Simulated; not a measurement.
# Cubic anti-perovskite Mn3GeN, response to strain

Take Mn3GeN in the anti-perovskite structure (space group Pm-3m, No. 221; run as a ferromagnet, with only about 0.75 μB per Mn in PBE; an idealised cubic cell of a known nitride) as the base.

```xyz
5
Lattice="3.7646 0.0000 0.0000 0.0000 3.7646 0.0000 0.0000 0.0000 3.7646" Properties=species:S:1:pos:R:3 pbc="T T T"
Ge     0.0000     0.0000     0.0000
N      1.8823     1.8823     1.8823
Mn     0.0000     1.8823     1.8823
Mn     1.8823     1.8823     0.0000
Mn     1.8823     0.0000     1.8823
```

Cartesian axes are those of the cell as printed.

Strains are applied to the cell and any free atomic positions relax; under biaxial strain the out-of-plane vector relaxes too; under stress the whole cell relaxes.

Levels (PAW): PBE (420 eV, spin-orbit coupling left out); PBEsol (420 eV, no spin-orbit coupling).

The base cell above is that of PBE; each level relaxes its own structures.

Notes on the quantities. energy relative to the base: free energy F.

| case | energy relative to the base, PBE | energy relative to the base, PBEsol |
|---|---|---|
| biaxial strain +2.31 %, plane normal [001], relaxed out of plane | +16 meV/atom | +18 meV/atom |
| isotropic strain −0.81 % | +4.7 meV/atom | +5.2 meV/atom |
| uniaxial strain ε_zz = −3.76 % | +24 meV/atom | +26 meV/atom |
| uniaxial stress, 8 GPa compression along z | +4.9 meV/atom | +4.1 meV/atom |

The two levels differ by at most about 2.7 meV/atom. In PBE, uniaxial stress of 8 GPa and isotropic strain of −0.81 % cost too nearly the same energy to be ranked.

The magnetic state is the one reached from the starting moments; the real material's order can differ, and small cells can't hold many antiferromagnetic ones. Without a gap, meshes like the base's 12×12×12 leave anisotropic stresses uncertain by several tenths of a GPa, and small strain energies with them. Beyond what the load breaks, stability against distortions was not tested.
